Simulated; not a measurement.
A computed series for CdGa2Te4: response to strain

Consider CdGa2Te4 (space group I-4, No. 82; a = 6.1049 Å, c = 11.7879 Å).

Strains are applied to the cell and any free atomic positions relax.

Method: PBEsol, without spin-orbit coupling.

```json
[
 {"isotropic strain (%)": "0", "band gap (eV)": "1.13"},
 {"isotropic strain (%)": "0.75", "band gap (eV)": "1.09"},
 {"isotropic strain (%)": "1.5", "band gap (eV)": "1.05"},
 {"isotropic strain (%)": "2.25", "band gap (eV)": "?"},
 {"isotropic strain (%)": "3", "band gap (eV)": "0.96"}
]
```

Fit E_g = E₀ + Dε (ε in %) to the rows shown and predict the withheld row.

Least squares on the printed values gives E₀ = 1.13 eV, D = -56.8 meV per % of strain (largest residual 0.00 eV); this predicts 1.00 eV, and the run gives 1.00 eV, in agreement.

Spin-orbit coupling, missing from the scalar runs, can matter with Te. No phonon test of stability was made.
